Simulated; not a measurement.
Consider the following.

```
MgO
1.0
    0.00000     2.11324     2.11324
    2.11324     0.00000     2.11324
    2.11324     2.11324     0.00000
O Mg
1 1
Direct
  0.00000   0.00000   0.00000
  0.50000   0.50000   0.50000
```

No spin polarisation.

A single point on MgO with a change (pressure 3 GPa), its geometry relaxed with PBE.

Method: r2SCAN, PAW, 500 eV (no spin-orbit coupling). Settings: 13×13×13 k-points, 0.05 eV Fermi–Dirac smearing.

Question: Predict the electron mass.

Answer: 0.36 mₑ (at Γ).

Question: Estimate the band gap.

Answer: 5.53 eV.

Question: Predict the width of the top valence band.

Answer: 1.75 eV.

Question: What hole mass (degenerate bands, along [100]) does the calculation give?

Answer: 0.41, 2.1, 2.1 mₑ (at Γ).

Single points use the geometry relaxed with PBE. Load acts through the strain it causes; cell and atoms are relaxed under it. Effective masses come from finite differences of ±0.01 Å⁻¹. No phonon test of stability was made. The cell was made from MgO in the rock salt structure (space group Fm-3m, No. 225) by this change: pressure 3 GPa.
